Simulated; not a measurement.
## LiF under load (space group R-3m): band-edge transport data

Consider the following.

```
LiF
1.0
   -0.05949     2.00785     2.00785
    2.00785    -0.05949     2.00785
    2.00785     2.00785    -0.05949
Li F
1 1
Cartesian
  0.00000   0.00000   0.00000
  1.97810   1.97810   1.97810
```

Computed with PBE, rigid bands (plane waves, PAW, scalar-relativistic). Condition of this run: biaxial stress in (111) of -4.8 GPa (compression positive) (the target of the relaxation). Cell: cell and atoms relaxed with PBEsol, then loaded as said.

- band gap: 8.64 eV
- electron conductivity mass (300 K, dilute): 0.88 mₑ
- hole conductivity mass (300 K, dilute): 3.1 mₑ
- effective density of states N_c (300 K): 2.1e19 cm⁻³
- effective density of states N_v (300 K): 3.1e20 cm⁻³
- density-of-states mass, electrons: 0.88 mₑ
- density-of-states mass, holes: 5.3 mₑ
- Seebeck coefficient, n-type 1e19 cm⁻³, 300 K: -280 μV/K
- best n-type power factor at 300 K for τ = 10 fs (best axis; densities from 1e16 to 1e21 cm⁻³ tried, whether or not they can be reached): 3.8 μW/(cm·K²) at 1e20 cm⁻³
- Seebeck coefficient, p-type 1e19 cm⁻³, 300 K: 541 μV/K

Rigid bands; masses and Seebeck coefficients take one relaxation time τ for all states and one kind of carrier; polarons and phonon drag are left out. Spin-orbit coupling is left out. Geometry: cell and atoms relaxed with PBEsol.
